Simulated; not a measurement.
```
Ca
1.0
    3.90906     0.00000     0.00000
   -1.95453     3.38535     0.00000
    0.00000     0.00000    44.87538
Ca
14
Direct
  0.00000   0.00000   0.99986
  0.33333   0.66667   0.07137
  0.00000   0.00000   0.14286
  0.33333   0.66667   0.21435
  0.00000   0.00000   0.28586
  0.33333   0.66667   0.35723
  0.66667   0.33333   0.42848
  0.00000   0.00000   0.49986
  0.66667   0.33333   0.57137
  0.00000   0.00000   0.64286
  0.66667   0.33333   0.71435
  0.00000   0.00000   0.78586
  0.66667   0.33333   0.85723
  0.33333   0.66667   0.92848
```

Calculation: PBE (plane waves to 420 eV, PAW). No spin–orbit coupling. Its k-point mesh 27×27×3, Fermi–Dirac width 0.1 eV.

This stack holds a planar fault. Which, and at what energy?

2 × I2 fault in 2H of Ca (in a parent form that need not be the stable one), layers hhhhhcchhhhhcc; about -10 mJ/m² each.
